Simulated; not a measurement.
# Worked example: self-consistent single point of InCl (Cm, 4 atoms in the cell) in the unnamed code

Level of theory: LDA (PW92), default PAW files made with PBE (plane waves; the unnamed code).

Input as run:

Unnamed-code input:
```yaml
crystal:
  lattice:
    - [2.17425200, -6.13817300, 0.00000000]
    - [2.17425200, 6.13817300, 0.00000000]
    - [0.00000000, 0.00000000, 4.45586800]
  atoms:
    - { symbol: In, position: [0.39030000, 0.60970000, 0.76122100] }
    - { symbol: In, position: [0.60970000, 0.39030000, 0.25000000] }
    - { symbol: Cl, position: [0.84043000, 0.15957000, 0.25000000] }
    - { symbol: Cl, position: [0.15957000, 0.84043000, 0.75000000] }
basis:
  ecutwfc: 420.0
kpoints:
  mp_grid:
    grid: [5, 5, 5]
hamiltonian:
  xc: lda
  pseudopotentials:
    kind: paw
scf:
  occupations:
    method: fixed
output:
  forces: true
  eigenvalues: true
  stress: true
```

Output, abridged:

```
WARN dft: RAYON_NUM_THREADS=1 ignored (pool sized by the plan → 1); use --threads N
Pseudopotentials: kind: paw
Pseudopotential: In, paw, valence charge 13
Pseudopotential: Cl, paw, valence charge 7
Crystal: 4 atoms, lattice volume = 118.935 Å³
Basis set: ecut = 420 eV, 2337 PW (Γ)
Bands: 24, of which v1, the nominal top of the filled ones, is band 20 counted from 1 (19 counted from 0)
Symmetry: 2 space group operations
Space group: Cm (ITA 8), of the structure as read, at distance tolerance 4.9e-5 Å
k-points: 39 of 125 (time reversal used)
PAW frozen core: In, regenerated for the run's functional, and the local potential with it
PAW frozen core: Cl, regenerated for the run's functional, and the local potential with it
Initial density: superposition of atomic densities (neutral atoms: chi_scale 0, normalization atom), corrected by the library's trained network
Initial wavefunctions: pseudopotential atomic-orbital guess
Eigensolver: davidson
Functional: x = slater, c = lda
SCF iter   1: F=—  HF=-13005.390158 eV  |F-HF|=—  |Δ(HF+E_count)|=         —  Δρ=6.80e-3  dr2=6.60e-2  ethr=1.77e-3  ⟨swp⟩=4.9  Hψ=3538  notcnv=0  defer=66
all-band conjugate gradients solve this SCF's bands
preconditioner: auto → Resta (q_TF=auto, 2.275 Å⁻¹)
SCF iter   2: F=—  HF=-13005.366030 eV  |F-HF|=—  |Δ(HF+E_count)|=   2.41e-2  Δρ=2.92e-3  dr2=9.37e-3  ethr=1.65e-4  ⟨swp⟩=2.9  Hψ=1856  notcnv=0  defer=78
SCF iter   3: F=—  HF=-13005.362959 eV  |F-HF|=—  |Δ(HF+E_count)|=   3.07e-3  Δρ=7.33e-4  dr2=6.03e-4  ethr=2.34e-5  ⟨swp⟩=2.1  Hψ=1645  notcnv=0  defer=78
SCF iter   4: F=—  HF=-13005.362822 eV  |F-HF|=—  |Δ(HF+E_count)|=   1.37e-4  Δρ=1.90e-4  dr2=5.07e-5  ethr=1.51e-6  ⟨swp⟩=2.9  Hψ=1642  notcnv=0  defer=77
SCF iter   5: F=—  HF=-13005.362819 eV  |F-HF|=—  |Δ(HF+E_count)|=   3.06e-6  Δρ=4.89e-5  dr2=3.70e-6  ethr=1.27e-7  ⟨swp⟩=2.2  Hψ=1716  notcnv=0  defer=2
SCF iter   6: F=—  HF=-13005.362820 eV  |F-HF|=—  |Δ(HF+E_count)|=   1.14e-6  Δρ=9.49e-6  dr2=1.36e-7  ethr=9.25e-9  ⟨swp⟩=2.4  Hψ=1727  notcnv=0  defer=2
SCF iter   7: F=-13005.362820 eV  HF=-13005.362820 eV  |F-HF|=9.33e-9  |Δ(HF+E_count)|=   1.33e-8  Δρ=3.18e-6  dr2=1.41e-8  ethr=2.50e-10  ⟨swp⟩=6.9  Hψ=4627  notcnv=0
SCF 1 converged in 7 iterations: F = -13005.362820 eV  dr2 = 1.41e-8
SCF converged after 7 iterations
Free energy (F): -13005.362820 eV
Harris-Foulkes:  -13005.362820 eV  (|F-HF|=9.33e-9)
Internal energy: -13005.362820 eV  (E = F + TS)
E sigma→0 (E₀):  -13005.362820 eV
Fermi energy:    4.527253 eV
--- Per-component energies (eV) ---
  E_band       = -195.579397
  E_kinetic    = 798.054564
  E_local      = -3076.055416  (includes V_loc(G=0)·N_el)
  E_nonlocal   = 798.991866
  E_hartree    = 1156.189626
  E_xc         = -638.130984
  E_vxc        = -443.232097  (∫ρ·V_xc dr)
  E_paw        = -9270.659938  (= ΣΔE_a)
  E_vpaw       = -585.722105  (= ΣTr[D̂ρ^β])
  E_aug_tail   = 0.000250  (compensation charges beyond the density's cutoff)
  E_ewald      = -2774.702845
  E_core_change = 0.950056  (= ΣΔE_core)
  E_smearing   = -0.000000  (= −TS)
  E_closure    = 0.000000  (closes the sum)
  Σ components = -13005.362820   (vs F -13005.362820, Δ=0.00e0)
--- Forces (eV/Å), atoms counted from 1 ---
  atom   1  In     0.00000000     0.19034416    -0.01050443
  atom   2  In    -0.00000000    -0.19076571     0.01555808
  atom   3  Cl     0.00000000     0.00138721    -0.01240857
  atom   4  Cl    -0.00000000    -0.00096389     0.00735486
  max |Σ_I F_I| component: 1.77e-6 eV/Å
--- Stress (GPa, compression-positive) ---
       -2.932758      -0.000000       0.000000
       -0.000000      -2.799118      -0.025851
        0.000000      -0.025851      -3.038912
  P = ⅓ Tr σ = -2.9236 GPa (-29.236 kbar)
  The stress holds the Pulay correction. Without it, at fixed plane waves, as pw.x and ABINIT print it: P = -2.9356 GPa
--- Band table (eV; the first three rows and the last of 39) ---
  k-point 0: bands = ["-10.2660", "-10.0425", "-9.0740", "-9.0558", "-9.0250", "-9.0138", "-8.9997", "-8.9928", "-8.9758", "-8.9740", "-8.9109", "-8.7609", "0.1010", "0.5029", "0.7201", "1.1725", "1.4229", "1.9736", "2.0521", "3.7641", "8.1570", [...]
  k-point 1: bands = ["-10.2145", "-10.0332", "-9.0709", "-9.0530", "-9.0222", "-9.0161", "-9.0126", "-8.9840", "-8.9736", "-8.9705", "-8.9171", "-8.7878", "-0.0586", "-0.0257", "0.6192", "1.5474", "1.5509", "2.0205", "2.5424", "3.8277", "7.5927", [...]
  k-point 2: bands = ["-10.1074", "-10.0377", "-9.0626", "-9.0500", "-9.0319", "-9.0276", "-8.9970", "-8.9786", "-8.9750", "-8.9690", "-8.9078", "-8.8518", "-0.5186", "-0.4692", "1.0430", "1.5375", "1.8360", "2.0329", "3.3018", "3.8195", "6.7876", [...]
  k-point 38: bands = ["-10.1736", "-10.0303", "-9.0603", "-9.0424", "-9.0265", "-9.0209", "-9.0110", "-8.9920", "-8.9889", "-8.9644", "-8.9340", "-8.8222", "-0.9681", "0.1165", "1.4397", "1.4408", "1.9083", "2.1100", "3.0611", "3.7859", "6.6759", [...]
```

The run converged in 7 iterations.

The starting cell comes from a database of computed structures (which also holds hypothetical and non-ambient phases and stackings), without a prior relaxation at this level. Its lattice was rescaled by up to half a per cent. One atom was moved a little off its site on purpose. The unnamed code's pressure includes its estimate of the finite-basis (Pulay) stress.
